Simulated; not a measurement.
Start of a relaxation of GaN/ZnO (001) superlattice on GaN, mixed-anion interfaces in a c2x2 pattern (GaN and ZnO held in this type, which need not be the stable form):

```xyz
96
Lattice="6.4327 0.0000 0.0000 0.0000 6.4327 0.0000 0.0000 0.0000 27.6990" Properties=species:S:1:pos:R:3 pbc="T T T"
O      1.6082     0.0000    27.6990
N      1.6082     3.2163     0.0000
N      4.8245     0.0000     0.0000
O      4.8245     3.2163    27.6990
Ga     1.6082     1.6082     1.1371
Ga     1.6082     4.8245     1.1371
Ga     4.8245     1.6082     1.1371
Ga     4.8245     4.8245     1.1371
N      0.0000     1.6082     2.2743
N      0.0000     4.8245     2.2743
N      3.2163     1.6082     2.2743
N      3.2163     4.8245     2.2743
Ga     0.0000     0.0000     3.4114
Ga     0.0000     3.2163     3.4114
Ga     3.2163     0.0000     3.4114
Ga     3.2163     3.2163     3.4114
N      1.6082     0.0000     4.5485
N      1.6082     3.2163     4.5485
N      4.8245     0.0000     4.5485
N      4.8245     3.2163     4.5485
Ga     1.6082     1.6082     5.6857
Ga     1.6082     4.8245     5.6857
Ga     4.8245     1.6082     5.6857
Ga     4.8245     4.8245     5.6857
N      0.0000     1.6082     6.8228
N      0.0000     4.8245     6.8228
N      3.2163     1.6082     6.8228
N      3.2163     4.8245     6.8228
Ga     0.0000     0.0000     7.9599
Ga     0.0000     3.2163     7.9599
Ga     3.2163     0.0000     7.9599
Ga     3.2163     3.2163     7.9599
N      1.6082     0.0000     9.0971
N      1.6082     3.2163     9.0971
N      4.8245     0.0000     9.0971
N      4.8245     3.2163     9.0971
Ga     1.6082     1.6082    10.2342
Ga     1.6082     4.8245    10.2342
Ga     4.8245     1.6082    10.2342
Ga     4.8245     4.8245    10.2342
N      0.0000     1.6082    11.3713
N      0.0000     4.8245    11.3713
N      3.2163     1.6082    11.3713
N      3.2163     4.8245    11.3713
Ga     0.0000     0.0000    12.5085
Ga     0.0000     3.2163    12.5085
Ga     3.2163     0.0000    12.5085
Ga     3.2163     3.2163    12.5085
O      1.6082     0.0000    13.6456
N      1.6082     3.2163    13.6456
N      4.8245     0.0000    13.6456
O      4.8245     3.2163    13.6456
Zn     1.6082     1.6082    14.8167
Zn     1.6082     4.8245    14.8167
Zn     4.8245     1.6082    14.8167
Zn     4.8245     4.8245    14.8167
O      0.0000     1.6082    15.9878
O      0.0000     4.8245    15.9878
O      3.2163     1.6082    15.9878
O      3.2163     4.8245    15.9878
Zn     0.0000     0.0000    17.1590
Zn     0.0000     3.2163    17.1590
Zn     3.2163     0.0000    17.1590
Zn     3.2163     3.2163    17.1590
O      1.6082     0.0000    18.3301
O      1.6082     3.2163    18.3301
O      4.8245     0.0000    18.3301
O      4.8245     3.2163    18.3301
Zn     1.6082     1.6082    19.5012
Zn     1.6082     4.8245    19.5012
Zn     4.8245     1.6082    19.5012
Zn     4.8245     4.8245    19.5012
O      0.0000     1.6082    20.6723
O      0.0000     4.8245    20.6723
O      3.2163     1.6082    20.6723
O      3.2163     4.8245    20.6723
Zn     0.0000     0.0000    21.8434
Zn     0.0000     3.2163    21.8434
Zn     3.2163     0.0000    21.8434
Zn     3.2163     3.2163    21.8434
O      1.6082     0.0000    23.0146
O      1.6082     3.2163    23.0146
O      4.8245     0.0000    23.0146
O      4.8245     3.2163    23.0146
Zn     1.6082     1.6082    24.1857
Zn     1.6082     4.8245    24.1857
Zn     4.8245     1.6082    24.1857
Zn     4.8245     4.8245    24.1857
O      0.0000     1.6082    25.3568
O      0.0000     4.8245    25.3568
O      3.2163     1.6082    25.3568
O      3.2163     4.8245    25.3568
Zn     0.0000     0.0000    26.5279
Zn     0.0000     3.2163    26.5279
Zn     3.2163     0.0000    26.5279
Zn     3.2163     3.2163    26.5279
```

Level of theory: PBE (plane waves to 420 eV, PAW). No spin–orbit coupling. Its k-point mesh 4×4×1, Fermi–Dirac width 0.01 eV.

Held fixed: cell quantities a, b, angles; free forces relaxed under 0.025 eV/Å.

Task: What does it relax into, and how much energy is released?

Result: The energy falls by 0.700 eV, and the end has space group P-42m, which the start had and the run cannot lower.

```xyz
96
Lattice="6.4327 0.0000 0.0000 0.0000 6.4327 0.0000 0.0000 0.0000 27.8529" Properties=species:S:1:pos:R:3 pbc="T T T"
O      1.6082     0.0000    27.9605
N      1.6082     3.2163     0.0698
N      4.8245     0.0000     0.0698
O      4.8245     3.2163    27.9605
Ga     1.6082     1.6518     1.1802
Ga     1.6082     4.7808     1.1802
Ga     4.8245     1.5645     1.1802
Ga     4.8245     4.8682     1.1802
N      0.0000     1.6082     2.3143
N      0.0000     4.8245     2.3143
N      3.2163     1.6082     2.3143
N      3.2163     4.8245     2.3143
Ga     0.0010     0.0000     3.4502
Ga    -0.0010     3.2163     3.4502
Ga     3.2153     0.0000     3.4502
Ga     3.2174     3.2163     3.4502
N      1.6082     0.0000     4.5870
N      1.6082     3.2163     4.5878
N      4.8245     0.0000     4.5878
N      4.8245     3.2163     4.5870
Ga     1.6082     1.6087     5.7239
Ga     1.6082     4.8240     5.7239
Ga     4.8245     1.6076     5.7239
Ga     4.8245     4.8250     5.7239
N      0.0000     1.6082     6.8607
N      0.0000     4.8245     6.8607
N      3.2163     1.6082     6.8607
N      3.2163     4.8245     6.8607
Ga    -0.0005     0.0000     7.9975
Ga     0.0005     3.2163     7.9975
Ga     3.2169     0.0000     7.9975
Ga     3.2158     3.2163     7.9975
N      1.6082     0.0000     9.1344
N      1.6082     3.2163     9.1336
N      4.8245     0.0000     9.1336
N      4.8245     3.2163     9.1344
Ga     1.6082     1.6071    10.2712
Ga     1.6082     4.8255    10.2712
Ga     4.8245     1.6092    10.2712
Ga     4.8245     4.8235    10.2712
N      0.0000     1.6082    11.4071
N      0.0000     4.8245    11.4071
N      3.2163     1.6082    11.4071
N      3.2163     4.8245    11.4071
Ga    -0.0437     0.0000    12.5412
Ga     0.0437     3.2163    12.5412
Ga     3.2600     0.0000    12.5412
Ga     3.1727     3.2163    12.5412
O      1.6082     0.0000    13.6138
N      1.6082     3.2163    13.6516
N      4.8245     0.0000    13.6516
O      4.8245     3.2163    13.6138
Zn     1.6082     1.6794    14.8836
Zn     1.6082     4.7533    14.8836
Zn     4.8245     1.5370    14.8836
Zn     4.8245     4.8957    14.8836
O      0.0000     1.6082    16.0680
O      0.0000     4.8245    16.0680
O      3.2163     1.6082    16.0680
O      3.2163     4.8245    16.0680
Zn     0.0023     0.0000    17.2493
Zn    -0.0023     3.2163    17.2493
Zn     3.2140     0.0000    17.2493
Zn     3.2186     3.2163    17.2493
O      1.6082     0.0000    18.4288
O      1.6082     3.2163    18.4274
O      4.8245     0.0000    18.4274
O      4.8245     3.2163    18.4288
Zn     1.6082     1.6091    19.6078
Zn     1.6082     4.8236    19.6078
Zn     4.8245     1.6073    19.6078
Zn     4.8245     4.8254    19.6078
O      0.0000     1.6082    20.7872
O      0.0000     4.8245    20.7872
O      3.2163     1.6082    20.7872
O      3.2163     4.8245    20.7872
Zn    -0.0009     0.0000    21.9665
Zn     0.0009     3.2163    21.9665
Zn     3.2172     0.0000    21.9665
Zn     3.2154     3.2163    21.9665
O      1.6082     0.0000    23.1456
O      1.6082     3.2163    23.1469
O      4.8245     0.0000    23.1469
O      4.8245     3.2163    23.1456
Zn     1.6082     1.6059    24.3250
Zn     1.6082     4.8268    24.3250
Zn     4.8245     1.6105    24.3250
Zn     4.8245     4.8222    24.3250
O      0.0000     1.6082    25.5064
O      0.0000     4.8245    25.5064
O      3.2163     1.6082    25.5064
O      3.2163     4.8245    25.5064
Zn    -0.0712     0.0000    26.6907
Zn     0.0712     3.2163    26.6907
Zn     3.2875     0.0000    26.6907
Zn     3.1451     3.2163    26.6907
```
